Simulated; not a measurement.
A self-consistent single point of NiAgO2 (R-3m, 4 atoms in the cell) with the unnamed code

Level of theory: LDA (PW92), default PAW files made with PBE (plane waves; the unnamed code).

Input:

Unnamed-code input:
```yaml
crystal:
  lattice:
    - [1.501335, 0.866796, 6.159483]
    - [-1.501335, 0.866796, 6.159483]
    - [0.000000, -1.733592, 6.159483]
  atoms:
    - { symbol: Ni, position: [0.500000, 0.500000, 0.500000], spin: 2.0 }
    - { symbol: Ag, position: [0.000000, 0.000000, 0.000000] }
    - { symbol: O, position: [0.888086, 0.888086, 0.888086] }
    - { symbol: O, position: [0.111914, 0.111914, 0.111914] }
basis:
  ecutwfc: 30.9 Ry
kpoints:
  mp_grid: { grid: [8, 8, 8] }
hamiltonian:
  xc: lda
  pseudopotentials: { kind: paw }
magnetization:
  spin_polarized: true
scf:
  occupations: { method: gaussian, width: 0.0073 Ry }
output:
  forces: true
  eigenvalues: true
  stress: true
```

The program printed (abridged):

```
WARN dft: RAYON_NUM_THREADS=1 ignored (pool sized by the plan → 1); use --threads N
basis.fft_grid_basis auto: the FFT boxes are laid along the combinations [[1, 0, -1], [0, 1, -1], [0, 0, 1]] of the cell's own vectors, 3.003, 3.003 and 6.399 …
Pseudopotentials: kind: paw
Pseudopotential: Ni, paw, valence charge 18
Pseudopotential: Ag, paw, valence charge 19
Pseudopotential: O, paw, valence charge 6
Crystal: 4 atoms, lattice volume = 48.094 Å³
Basis set: ecut = 420.4159175005146 eV, 915 PW (Γ), FFT grids on a1−a3, a2−a3, a3
Bands: 31, of which v1, the nominal top of the filled ones, is band 25 counted from 1 (24 counted from 0)
Symmetry: 12 space group operations
Space group: R-3m (ITA 166), of the structure as read, at distance tolerance 3.6e-5 Å
Magnetic group: BNS 166.97 (UNI 1327), of the structure as read, at distance tolerance 3.6e-5 Å
k-points: 65 of 512
PAW frozen core: Ni, regenerated for the run's functional, and the local potential with it
PAW frozen core: Ag, regenerated for the run's functional, and the local potential with it
PAW frozen core: O, regenerated for the run's functional, and the local potential with it
Initial density: superposition of atomic densities (chi_scale 0.1, normalization cell, long waves kept (reshape's long-wave potential 0.63 eV rms))
Starting moments: Σ|m| = 2 μB on 1 of 4 sites
Initial wavefunctions: pseudopotential atomic-orbital guess
Eigensolver: davidson
Functional: x = slater, c = lda
SCF iter   1: F=—  HF=-14339.730132 eV  |F-HF|=—  |Δ(HF+E_count)|=         —  Δρ=1.55e-1 (↑9.36e-2 ↓1.55e-1)  dr2=8.25e0  dr2_m=5.19e0  M=0.379 μB ∫|m|=0.400 μB  β_m=0.30  ethr=3.10e-3  ⟨swp⟩=5.5  Hψ=14269  notcnv=0
Mixer restart at iter 1: flushing history
all-band conjugate gradients solve this SCF's bands
preconditioner: auto → Kerker (q_TF=auto, 2.737 Å⁻¹)
spin=Collinear: Kerker preconditioning applied to the charge; magnetization (m = ρ↑ − ρ↓) channel mixes plain (no charge-response kernel on spin).
SCF iter   2: F=—  HF=-14339.248825 eV  |F-HF|=—  |Δ(HF+E_count)|=   4.81e-1  Δρ=7.47e-2 (↑6.43e-2 ↓7.47e-2)  dr2=1.83e0  dr2_m=1.75e0  M=0.618 μB ∫|m|=0.628 μB  β_m=0.45  ethr=3.10e-3  ⟨swp⟩=2.8  Hψ=7741  notcnv=0  defer=206
SCF iter   3: F=—  HF=-14339.125330 eV  |F-HF|=—  |Δ(HF+E_count)|=   1.23e-1  Δρ=4.64e-2 (↑1.29e-2 ↓4.64e-2)  dr2=8.51e-1  dr2_m=3.03e-1  M=0.637 μB ∫|m|=0.647 μB  β_m=0.46  ethr=3.10e-3  ⟨swp⟩=2.3  Hψ=5740  notcnv=0  defer=202
SCF iter   4: F=—  HF=-14339.137693 eV  |F-HF|=—  |Δ(HF+E_count)|=   1.24e-2  Δρ=1.03e-2 (↑1.03e-2 ↓7.32e-3)  dr2=1.54e-1  dr2_m=1.82e-2  M=0.663 μB ∫|m|=0.674 μB  β_m=0.54  ethr=1.74e-3  ⟨swp⟩=2.3  Hψ=5827  notcnv=0  defer=204
SCF iter   5: F=—  HF=-14339.108445 eV  |F-HF|=—  |Δ(HF+E_count)|=   2.92e-2  Δρ=3.96e-3 (↑3.15e-3 ↓3.96e-3)  dr2=4.51e-2  dr2_m=1.36e-3  M=0.652 μB ∫|m|=0.664 μB  β_m=0.77  ethr=3.14e-4  ⟨swp⟩=2.0  Hψ=5059  notcnv=0  defer=198
SCF iter   6: F=—  HF=-14339.098381 eV  |F-HF|=—  |Δ(HF+E_count)|=   1.01e-2  Δρ=2.15e-3 (↑1.89e-3 ↓2.15e-3)  dr2=1.42e-2  dr2_m=3.81e-5  M=0.664 μB ∫|m|=0.677 μB  β_m=0.81  ethr=9.21e-5  ⟨swp⟩=1.5  Hψ=4741  notcnv=0  defer=199
SCF iter   7: F=—  HF=-14339.095953 eV  |F-HF|=—  |Δ(HF+E_count)|=   2.43e-3  Δρ=6.71e-4 (↑6.71e-4 ↓5.62e-4)  dr2=4.03e-4  dr2_m=1.20e-4  M=0.664 μB ∫|m|=0.679 μB  β_m=0.90  ethr=2.89e-5  ⟨swp⟩=1.0  Hψ=4248  notcnv=0  defer=198
SCF iter   8: F=—  HF=-14339.096026 eV  |F-HF|=—  |Δ(HF+E_count)|=   7.34e-5  Δρ=8.36e-4 (↑5.33e-4 ↓8.36e-4)  dr2=6.21e-4  dr2_m=1.26e-5  M=0.663 μB ∫|m|=0.678 μB  β_m=0.90  ethr=8.22e-7  ⟨swp⟩=2.0  Hψ=5390  notcnv=0  defer=195
SCF iter   9: F=—  HF=-14339.096018 eV  |F-HF|=—  |Δ(HF+E_count)|=   8.12e-6  Δρ=1.05e-4 (↑1.05e-4 ↓1.02e-4)  dr2=1.33e-5  dr2_m=6.12e-8  M=0.663 μB ∫|m|=0.678 μB  β_m=0.76  ethr=8.22e-7  ⟨swp⟩=2.8  Hψ=6589  notcnv=0  defer=192
SCF iter  10: F=—  HF=-14339.096014 eV  |F-HF|=—  |Δ(HF+E_count)|=   4.44e-6  Δρ=4.14e-5 (↑2.65e-5 ↓4.14e-5)  dr2=2.16e-6  dr2_m=7.34e-8  M=0.664 μB ∫|m|=0.678 μB  β_m=0.88  ethr=2.71e-8  ⟨swp⟩=2.0  Hψ=6749  notcnv=0  defer=192
SCF iter  11: F=—  HF=-14339.096014 eV  |F-HF|=—  |Δ(HF+E_count)|=   1.23e-7  Δρ=1.14e-5 (↑1.14e-5 ↓1.14e-5)  dr2=2.30e-7  dr2_m=2.29e-10  M=0.664 μB ∫|m|=0.678 μB  β_m=0.88  ethr=4.41e-9  ⟨swp⟩=2.1  Hψ=4670  notcnv=0  defer=192
SCF iter  12: F=—  HF=-14339.096014 eV  |F-HF|=—  |Δ(HF+E_count)|=  9.09e-11  Δρ=1.03e-5 (↑1.03e-5 ↓9.09e-6)  dr2=1.58e-7  dr2_m=4.07e-9  M=0.664 μB ∫|m|=0.678 μB  β_m=0.73  ethr=4.69e-10  ⟨swp⟩=2.0  Hψ=6160  notcnv=0  defer=192
SCF iter  13: F=—  HF=-14339.096014 eV  |F-HF|=—  |Δ(HF+E_count)|=   2.32e-8  Δρ=8.57e-6 (↑4.64e-6 ↓8.57e-6)  dr2=6.74e-8  dr2_m=2.12e-9  M=0.664 μB ∫|m|=0.678 μB  β_m=0.87  ethr=2.04e-10  ⟨swp⟩=8.5  Hψ=17277  notcnv=0
SCF iter  14: F=-14339.096014 eV  HF=-14339.096014 eV  |F-HF|=5.10e-9  |Δ(HF+E_count)|=   3.79e-9  Δρ=1.88e-6 (↑1.46e-6 ↓1.88e-6)  dr2=5.48e-9  dr2_m=4.96e-11  M=0.664 μB ∫|m|=0.678 μB  ethr=1.38e-10  ⟨swp⟩=3.0  Hψ=10939  notcnv=0
SCF 1 converged in 14 iterations: F = -14339.096014 eV  dr2 = 5.48e-9
SCF converged after 14 iterations
Magnetization: 0.6636 μB (24.8318 up, 24.1682 down)
Absolute magnetization: 0.6792 μB (∫|ρ↑−ρ↓|, with the PAW one-centre terms)
Spin contamination: 0.0108 ħ² per cell (⟨S²⟩ above its minimum at these occupations)
Per-site moments (μB) at R_I (Å): [(0.5002433140670519, 0.8279819818308545), (0.0003028676793341011, 0.8530488208217243), (0.064666948334444, 0.8279819818308547), (0.06466694833444404, 0.8279819818308545)]
Free energy (F): -14339.096014 eV
Harris-Foulkes:  -14339.096014 eV  (|F-HF|=5.10e-9)
Internal energy: -14339.082905 eV  (E = F + TS)
E sigma→0 (E₀):  -14339.089460 eV
Entropy (-TS):   -0.013108 eV (-3.277 meV/atom)
Fermi energy:    11.481435 eV
--- Per-component energies (eV) ---
  E_band       = -719.030170
  E_kinetic    = 1145.013164
  E_local      = -7440.606022  (includes V_loc(G=0)·N_el)
  E_nonlocal   = 824.468173
  E_hartree    = 3140.120332
  E_xc         = -408.591274
  E_vxc        = -524.422886  (∫ρ·V_xc dr)
  E_paw        = -5622.663844  (= ΣΔE_a)
  E_vpaw       = -1003.732971  (= ΣTr[D̂ρ^β])
  E_aug_tail   = 0.005732  (compensation charges beyond the density's cutoff)
  E_ewald      = -5978.181937
  E_core_change = 1.352771  (= ΣΔE_core)
  E_smearing   = -0.013108  (= −TS)
  E_closure    = -0.000000  (closes the sum)
  Σ components = -14339.096014   (vs F -14339.096014, Δ=0.00e0)
--- Forces (eV/Å), atoms counted from 1 ---
  atom   1  Ni    -0.00000000    -0.00000000     0.00000000
  atom   2  Ag     0.00000000     0.00000000     0.00000000
  atom   3  O     -0.00000000    -0.00000000    -1.14379320
  atom   4  O     -0.00000000     0.00000000     1.14379320
  max |Σ_I F_I| component: 4.44e-16 eV/Å
--- Stress (GPa, compression-positive) ---
      -18.506958       0.000000       0.000000
       -0.000000     -18.506958      -0.000000
        0.000000      -0.000000     -17.486955
  P = ⅓ Tr σ = -18.1670 GPa (-181.670 kbar)
  The stress holds the Pulay correction. Without it, at fixed plane waves, as pw.x and ABINIT print it: P = -18.8850 GPa
--- Band table (eV; the first three rows and the last of 130) ---
  k-point 0 ↑: bands = ["-91.9039", "-80.0256", "-52.7342", "-52.7342", "-52.6067", "-43.6431", "-43.4953", "-43.4953", "-7.9806", "-6.5034", "3.7730", "5.9724", "6.0159", "6.0159", "7.3322", "7.3322", "8.0281", "8.1667", "8.1667", "9.0679", [...]
  k-point 1 ↑: bands = ["-91.9037", "-80.0247", "-52.7372", "-52.7349", "-52.6063", "-43.6418", "-43.5068", "-43.4983", "-7.8435", "-6.4859", "3.9231", "5.7218", "6.0787", "6.2491", "7.2417", "7.5055", "7.9616", "8.0661", "8.1681", "8.4046", [...]
  k-point 2 ↑: bands = ["-91.9032", "-80.0225", "-52.7445", "-52.7368", "-52.6053", "-43.6387", "-43.5345", "-43.5054", "-7.4837", "-6.4549", "4.2795", "5.2813", "6.2384", "6.4711", "6.7503", "7.5007", "7.6190", "7.8873", "7.9774", "8.5326", [...]
  k-point 64 ↓: bands = ["-91.2740", "-80.0256", "-52.1124", "-52.1124", "-52.0235", "-43.6456", "-43.4937", "-43.4937", "-7.7415", "-6.5941", "5.1390", "5.7761", "6.2902", "6.5075", "6.5075", "7.3376", "7.3376", "7.5752", "7.5752", "9.7256", [...]
```

The run converged in 14 iterations.

The starting cell comes from a database of computed structures (which also holds hypothetical and non-ambient phases and stackings), without a prior relaxation at this level. With one magnetic atom in the cell only a parallel order is possible. With a pressure of about -18 GPa the cell is away from its equilibrium volume at this level. Forces in this geometry exceed 1 eV/Å. The unnamed code's pressure includes its estimate of the finite-basis (Pulay) stress. Without the estimate this run gives -18.89 GPa.
